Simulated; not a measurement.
WS2: shear stress against shear

WS2 (2H layered, P6_3/mmc, 16.485 Å³/atom and stress up to 0.01 GPa in the relaxed cell, c along z) under an engineering shear γ in the xz plane. PBEsol-D3(BJ) in a plane-wave DFT program (PAW, default set), 420 eV, 12×12×3 Γ-centred mesh, Fermi-Dirac smearing 0.05 eV; ions are relaxed, or left where forces stay under 0.02 eV/Å, within the symmetry of each cell. Against the start cell, which lies near the measured one, the relaxed cell differs by -6.6 % in volume and -4.4 % in c; the values below rest on it. Stress is positive for a compressed cell.

Here s stands for strain and y for shear stress.

| strain (%) | shear stress (GPa) |
|---|---|
| 0.00 | 0.00 |
| 0.66 | -0.23 |
| 1.34 | -0.46 |
| 2.00 | -0.68 |
| 4.00 | ? |

Fit y of the 4 rows that show it with a straight line. Means: s 1.0000, y -0.343. About the means, the sum of products is -0.75820 and the sum of squares of s is 2.2312; the slope is their ratio. Least squares gives y = -0.003 - 0.3398·s. Residuals (row less fit): 0.003, -0.003, -0.002, 0.003; standard error 0.004 (degrees of freedom: 2). The slope gives the elastic constant C44 = 34.0 ± 0.2 GPa (± standard error of the fit, which holds the terms cut off).

**Question.** Estimate the missing y (s = 4.00); what did the run itself give?

**Answer.** y = -0.003 - 0.3398 × 4.00 = -1.362 GPa. The calculation gives -1.27 GPa, 0.092 GPa above the prediction (7.2 % of the range of y in the table). The row lies outside the fitted rows, so this is an extrapolation. The scatter of the fitted rows lies at the last printed digit.

A polynomial of degree 3 through the 6 other runs of the series gives -1.24 there. Spin-orbit coupling is left out, which can shift these values for the heavy elements here. Rows are the converged runs of the series near zero and its far end, less any whose ions stayed unrelaxed beside relaxed ones; series whose fitted rows scatter by over a few per cent of the range, as at a crossing or softening among them, aren't shown in this form. Most that stay on the fit to the last digits aren't either.
